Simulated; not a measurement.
## BeTe: point defects

Take a 16-atom supercell of BeTe in the zinc blende structure (space group F-43m, No. 216; a = 5.664 Å) at its relaxed geometry as the base.

One neutral defect a cell, atoms relaxed at fixed cell.

Levels (PAW): PBE (420 eV, without spin-orbit coupling); r2SCAN (500 eV, no spin-orbit coupling).

The base cell above is that of PBE; each level relaxes its own structures.

| case | largest displacement of a host atom from its site in the perfect cell, PBE | largest displacement of a host atom from its site in the perfect cell, r2SCAN |
|---|---|---|
| Sr on a Be site | 0.36 Å | ___ |
| Sb on a Te site | 0.02 Å | ___ |
| H interstitial (started 2.31 Å from the nearest host atom) | 0.21 Å | 0.25 Å |
| Li interstitial (started 2.31 Å from the nearest host atom) | 0.07 Å | 0.08 Å |

Some entries are withheld; estimate them.


- Sr on a Be site, largest displacement of a host atom from its site in the perfect cell, r2SCAN: 0.36 Å
- Sb on a Te site, largest displacement of a host atom from its site in the perfect cell, r2SCAN: 0.02 Å

The two levels differ by at most about 0.04 Å. That largest difference is for the H interstitial, which relaxed to different structures (space group Cm in PBE, P1 in r2SCAN), so it isn't the functional's effect on one and the same geometry. They put the cases in the same order.

In so small a cell the defect repeats every few ångströms: this is an ordered compound, not a dilute defect. Seeded moments were not kept for Sr on a Be site, Sb on a Te site, H interstitial (started 2.31 Å from the nearest host atom) and Li interstitial (started 2.31 Å from the nearest host atom).
